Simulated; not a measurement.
**BaBrF (P4/nmm, No. 129, 6 atoms in the cell; start COD 9011174)**

Level of theory: PBEsol (PAW).

Run with plane-wave cutoff 520 eV, 8×8×6 k mesh (along the axes of the cell as run), Fermi–Dirac smearing 0.01 eV, scalar-relativistic PAW data made under PBE.

Cell (measured lattice):

```
BaBrF
1.0
    4.50800     0.00000     0.00000
    0.00000     4.50800     0.00000
    0.00000     0.00000     7.44100
Ba Br F
2 2 2
Direct
  0.50000   0.00000   0.19110
  0.00000   0.50000   0.80890
  0.50000   0.00000   0.64970
  0.00000   0.50000   0.35030
  0.00000   0.00000   0.00000
  0.50000   0.50000   0.00000
```

```json
{
 "band_gap": "4.72 eV"
}
```

Note: the file's cell can be that of a phase stable at another temperature; cell and atoms aren't relaxed at this level (largest force component 0.07 eV/Å, pressure -1.3 GPa).

Spin–orbit coupling is not included.

Static lattice: no zero-point or thermal effects.

Cost on a shared machine: very roughly 50 core-seconds.

The program is a code for electronic structure.
